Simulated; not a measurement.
Results of HSE06 (plane waves, PAW) for MoTe₂ (P-6m2, No. 187, 3 atoms in the cell; a single layer with vacuum along c; start mp-1023935; a measured phase of this formula has another space group).

Numerical settings: plane-wave cutoff 500 eV, 12×12×1 k mesh (along the axes of the cell as run), gaussian smearing 0.02 eV, no spin polarisation, scalar-relativistic PAW data made under PBE.

Cell (relaxed at this level):

```cif
data_MoTe2
_chemical_formula_sum 'Te2 Mo1'
_space_group_name_H-M_alt 'P 1'
_space_group_IT_number 1
_cell_length_a 3.51196
_cell_length_b 3.51196
_cell_length_c 17.51654
_cell_angle_alpha 90.000
_cell_angle_beta 90.000
_cell_angle_gamma 120.000
loop_
_space_group_symop_operation_xyz
  'x, y, z'
loop_
_atom_site_label
_atom_site_type_symbol
_atom_site_fract_x
_atom_site_fract_y
_atom_site_fract_z
_atom_site_occupancy
Te1 Te 0.33333 0.66667 0.89798 1
Te2 Te 0.33333 0.66667 0.10202 1
Mo1 Mo 0.00000 0.00000 0.00000 1
```

Question: Predict the band gap.

Answer: 
- band gap = 1.57 eV (on the SCF k mesh)

Note: the relaxation could not lower the start's symmetry, so the cell can be a saddle point above a distorted one; the length c is set by the vacuum between repeated layers and is no equilibrium layer spacing of bulk MoTe₂.

Spin–orbit coupling is not included; it splits the top of the valence band at K and so lowers the gap somewhat.

Computed values are for the static lattice.

Cost on a shared machine: around 40 core-minutes (rough).

A start named mp-… is a Materials Project structure, which need not be a measured phase.
